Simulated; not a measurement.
Band offset of GaP/ZnS (11-20) on GaP by the potential line-up, from a (11-20) superlattice of 7 layers of GaP and 7 of ZnS (both in the wurtzite type), in-plane lattice that of GaP; the cell holds Ga14P14Zn14S14 (GaP and ZnS held in this type, which need not be the stable form). Offsets are the edge of ZnS less that of GaP.

Values marked by level come from PBE (plane waves to 420 eV, PAW); HSE06 (plane waves to 420 eV, PAW). Geometries and values that name no level are of the first. Spin–orbit coupling is left out; PBE gaps are too small against experiment. Its k-point mesh 4×4×1, Fermi–Dirac width 0.01 eV. HSE06 ran on meshes of its own (3×3×5); its edges and gaps are taken over the mesh and over extra points off it, mostly where PBE has its edges.

```json
[
 {"quantity (eV)": "valence edge over the bulk's mean potential (HSE06)", "GaP": "3.039", "ZnS": "1.401"},
 {"quantity (eV)": "conduction edge over the same (HSE06)", "GaP": "5.115", "ZnS": "4.538"}
]
```

In the superlattice the mean electrostatic potential energy in ZnS lies +0.475 eV against that in GaP (PBE).

Task: Work out the offsets and the type of alignment.

Result: Valence: 1.401 − (3.039) + (+0.475) = -1.16 eV. Conduction: 4.538 − (5.115) + (+0.475) = -0.10 eV. The junction is type II (staggered).
